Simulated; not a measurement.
Take HgSe in the zinc blende structure (space group F-43m, No. 216; a = 6.2596 Å) as the base. Axes: x, y, z lie along the cube axes.

Perturbation: strain tensor (xx, yy, zz, yz, xz, xy) = (−1.28, +0.55, +0.51, +1.33, +0.33, −0.98) %; the atoms relax in the strained cell.

Levels (PAW, earlier PAW set): PBE (420 eV, spin-orbit coupling left out); HSE06 (420 eV, no spin-orbit coupling); PBE+SOC (420 eV, noncollinear with spin-orbit coupling); HSE06+SOC (420 eV, spin-orbit coupling included).

One geometry, relaxed with PBE, under each level:

```tsv
level	band gap	pressure
PBE	zero	0.1 GPa
HSE06	?	–
PBE+SOC	?	?
HSE06+SOC	?	–
```

Problem. Give the withheld HSE06, PBE+SOC and HSE06+SOC results.

Solution. 
- HSE06, band gap: zero
- PBE+SOC, band gap: zero
- PBE+SOC, pressure: -0.4 GPa
- HSE06+SOC, band gap: 0.06 eV (upper bound)

Single points use the geometry relaxed with PBE. HSE06 was sampled on its mesh, a few special points and the semilocal edge points, so its gap is an upper bound. Differences between runs with and without spin-orbit coupling are approximate. Spin-orbit coupling, missing from the scalar runs, can matter with Hg. No phonon test of stability was made. The runs without spin-orbit coupling are not spin-polarised. Gaps under 0.05 eV are given as zero: HSE06 and PBE+SOC each gave about 0.03 eV on the sampled k-points, so the step to 0.06 eV with HSE06+SOC is small and doesn't show a change from semimetal to insulator. The zero or small gap of HgSe can change with the level of theory.
